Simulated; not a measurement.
Step 1 of the relaxation of Sn on the Al site in fcc Al, charge 0: positions (Å) and forces (eV/Å). The numbers are results of PBE, PAW (plane waves to 420 eV), not measurements. 4×4×4 shifted k-points, no spin polarisation. The relaxation began from host sites. No random moves were made, so the site's symmetry is held.

```
108
Lattice="12.1259 0.0000 0.0000 0.0000 12.1259 0.0000 0.0000 0.0000 12.1259" Properties=species:S:1:pos:R:3:forces:R:3 pbc="T T T"
Sn     0.0000     0.0000     0.0000    0.0000    0.0000    0.0000
Al     0.0000     2.0210     2.0210    0.0000    0.3861    0.3861
Al     2.0210     0.0000     2.0210    0.3861    0.0000    0.3861
Al     2.0210     2.0210     0.0000    0.3861    0.3861    0.0000
Al     0.0000     0.0000     4.0420    0.0000    0.0000   -0.0109
Al     0.0000     2.0210     6.0629    0.0000    0.0045    0.0000
Al     2.0210     0.0000     6.0629    0.0045    0.0000    0.0000
Al     2.0210     2.0210     4.0420    0.0085    0.0085    0.0080
Al     0.0000     0.0000     8.0839    0.0000    0.0000    0.0109
Al     0.0000     2.0210    10.1049    0.0000    0.3861   -0.3861
Al     2.0210     0.0000    10.1049    0.3861    0.0000   -0.3861
Al     2.0210     2.0210     8.0839    0.0085    0.0085   -0.0080
Al     0.0000     4.0420     0.0000    0.0000   -0.0109    0.0000
Al     0.0000     6.0629     2.0210    0.0000    0.0000    0.0045
Al     2.0210     4.0420     2.0210    0.0085    0.0080    0.0085
Al     2.0210     6.0629     0.0000    0.0045    0.0000    0.0000
Al     0.0000     4.0420     4.0420    0.0000    0.0010    0.0010
Al     0.0000     6.0629     6.0629    0.0000    0.0000    0.0000
Al     2.0210     4.0420     6.0629   -0.0035   -0.0074    0.0000
Al     2.0210     6.0629     4.0420   -0.0035    0.0000   -0.0074
Al     0.0000     4.0420     8.0839    0.0000    0.0010   -0.0010
Al     0.0000     6.0629    10.1049    0.0000    0.0000   -0.0045
Al     2.0210     4.0420    10.1049    0.0085    0.0080   -0.0085
Al     2.0210     6.0629     8.0839   -0.0035    0.0000    0.0074
Al     0.0000     8.0839     0.0000    0.0000    0.0109    0.0000
Al     0.0000    10.1049     2.0210    0.0000   -0.3861    0.3861
Al     2.0210     8.0839     2.0210    0.0085   -0.0080    0.0085
Al     2.0210    10.1049     0.0000    0.3861   -0.3861    0.0000
Al     0.0000     8.0839     4.0420    0.0000   -0.0010    0.0010
Al     0.0000    10.1049     6.0629    0.0000   -0.0045    0.0000
Al     2.0210     8.0839     6.0629   -0.0035    0.0074    0.0000
Al     2.0210    10.1049     4.0420    0.0085   -0.0085    0.0080
Al     0.0000     8.0839     8.0839    0.0000   -0.0010   -0.0010
Al     0.0000    10.1049    10.1049    0.0000   -0.3861   -0.3861
Al     2.0210     8.0839    10.1049    0.0085   -0.0080   -0.0085
Al     2.0210    10.1049     8.0839    0.0085   -0.0085   -0.0080
Al     4.0420     0.0000     0.0000   -0.0109    0.0000    0.0000
Al     4.0420     2.0210     2.0210    0.0080    0.0085    0.0085
Al     6.0629     0.0000     2.0210    0.0000    0.0000    0.0045
Al     6.0629     2.0210     0.0000    0.0000    0.0045    0.0000
Al     4.0420     0.0000     4.0420    0.0010    0.0000    0.0010
Al     4.0420     2.0210     6.0629   -0.0074   -0.0035    0.0000
Al     6.0629     0.0000     6.0629    0.0000    0.0000    0.0000
Al     6.0629     2.0210     4.0420    0.0000   -0.0035   -0.0074
Al     4.0420     0.0000     8.0839    0.0010    0.0000   -0.0010
Al     4.0420     2.0210    10.1049    0.0080    0.0085   -0.0085
Al     6.0629     0.0000    10.1049    0.0000    0.0000   -0.0045
Al     6.0629     2.0210     8.0839    0.0000   -0.0035    0.0074
Al     4.0420     4.0420     0.0000    0.0010    0.0010    0.0000
Al     4.0420     6.0629     2.0210   -0.0074    0.0000   -0.0035
Al     6.0629     4.0420     2.0210    0.0000   -0.0074   -0.0035
Al     6.0629     6.0629     0.0000    0.0000    0.0000    0.0000
Al     4.0420     4.0420     4.0420   -0.0016   -0.0016   -0.0016
Al     4.0420     6.0629     6.0629   -0.0054    0.0000    0.0000
Al     6.0629     4.0420     6.0629    0.0000   -0.0054    0.0000
Al     6.0629     6.0629     4.0420    0.0000    0.0000   -0.0054
Al     4.0420     4.0420     8.0839   -0.0016   -0.0016    0.0016
Al     4.0420     6.0629    10.1049   -0.0074    0.0000    0.0035
Al     6.0629     4.0420    10.1049    0.0000   -0.0074    0.0035
Al     6.0629     6.0629     8.0839    0.0000    0.0000    0.0054
Al     4.0420     8.0839     0.0000    0.0010   -0.0010    0.0000
Al     4.0420    10.1049     2.0210    0.0080   -0.0085    0.0085
Al     6.0629     8.0839     2.0210    0.0000    0.0074   -0.0035
Al     6.0629    10.1049     0.0000    0.0000   -0.0045    0.0000
Al     4.0420     8.0839     4.0420   -0.0016    0.0016   -0.0016
Al     4.0420    10.1049     6.0629   -0.0074    0.0035    0.0000
Al     6.0629     8.0839     6.0629    0.0000    0.0054    0.0000
Al     6.0629    10.1049     4.0420    0.0000    0.0035   -0.0074
Al     4.0420     8.0839     8.0839   -0.0016    0.0016    0.0016
Al     4.0420    10.1049    10.1049    0.0080   -0.0085   -0.0085
Al     6.0629     8.0839    10.1049    0.0000    0.0074    0.0035
Al     6.0629    10.1049     8.0839    0.0000    0.0035    0.0074
Al     8.0839     0.0000     0.0000    0.0109    0.0000    0.0000
Al     8.0839     2.0210     2.0210   -0.0080    0.0085    0.0085
Al    10.1049     0.0000     2.0210   -0.3861    0.0000    0.3861
Al    10.1049     2.0210     0.0000   -0.3861    0.3861    0.0000
Al     8.0839     0.0000     4.0420   -0.0010    0.0000    0.0010
Al     8.0839     2.0210     6.0629    0.0074   -0.0035    0.0000
Al    10.1049     0.0000     6.0629   -0.0045    0.0000    0.0000
Al    10.1049     2.0210     4.0420   -0.0085    0.0085    0.0080
Al     8.0839     0.0000     8.0839   -0.0010    0.0000   -0.0010
Al     8.0839     2.0210    10.1049   -0.0080    0.0085   -0.0085
Al    10.1049     0.0000    10.1049   -0.3861    0.0000   -0.3861
Al    10.1049     2.0210     8.0839   -0.0085    0.0085   -0.0080
Al     8.0839     4.0420     0.0000   -0.0010    0.0010    0.0000
Al     8.0839     6.0629     2.0210    0.0074    0.0000   -0.0035
Al    10.1049     4.0420     2.0210   -0.0085    0.0080    0.0085
Al    10.1049     6.0629     0.0000   -0.0045    0.0000    0.0000
Al     8.0839     4.0420     4.0420    0.0016   -0.0016   -0.0016
Al     8.0839     6.0629     6.0629    0.0054    0.0000    0.0000
Al    10.1049     4.0420     6.0629    0.0035   -0.0074    0.0000
Al    10.1049     6.0629     4.0420    0.0035    0.0000   -0.0074
Al     8.0839     4.0420     8.0839    0.0016   -0.0016    0.0016
Al     8.0839     6.0629    10.1049    0.0074    0.0000    0.0035
Al    10.1049     4.0420    10.1049   -0.0085    0.0080   -0.0085
Al    10.1049     6.0629     8.0839    0.0035    0.0000    0.0074
Al     8.0839     8.0839     0.0000   -0.0010   -0.0010    0.0000
Al     8.0839    10.1049     2.0210   -0.0080   -0.0085    0.0085
Al    10.1049     8.0839     2.0210   -0.0085   -0.0080    0.0085
Al    10.1049    10.1049     0.0000   -0.3861   -0.3861    0.0000
Al     8.0839     8.0839     4.0420    0.0016    0.0016   -0.0016
Al     8.0839    10.1049     6.0629    0.0074    0.0035    0.0000
Al    10.1049     8.0839     6.0629    0.0035    0.0074    0.0000
Al    10.1049    10.1049     4.0420   -0.0085   -0.0085    0.0080
Al     8.0839     8.0839     8.0839    0.0016    0.0016    0.0016
Al     8.0839    10.1049    10.1049   -0.0080   -0.0085   -0.0085
Al    10.1049     8.0839    10.1049   -0.0085   -0.0080   -0.0085
Al    10.1049    10.1049     8.0839   -0.0085   -0.0085   -0.0080
```

The cell's energy here lies 0.28 eV above the relaxed end, reached after 4 steps.
